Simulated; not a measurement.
A computed series for Sn: element substitutions

Base system: Sn (space group I4_1/amd, No. 141; a = 5.947 Å, c = 3.212 Å).

Each row replaces one element on all its sites; cell and atoms are relaxed.

Calculations: Kohn–Sham DFT with the PBE functional, run with PAW and 420 eV plane waves, spin-orbit coupling left out, earlier PAW set.

| change | lattice parameter a | c/a ratio |
|---|---|---|
| base | 5.947 Å | 0.540 |
| Sn → Mo | 5.059 Å | 0.522 |
| Sn → Si | 4.810 Å | 0.552 |
| Sn → Pb | 6.288 Å | 0.535 |

No phonon test of stability was made. As relaxed here, Mo and Pb are hypothetical phases, not in the database extracts checked. For Si in this form, whether it has been made was not checked. All final runs are without spin polarisation. This is not the structure that Si has at room temperature and ambient pressure.
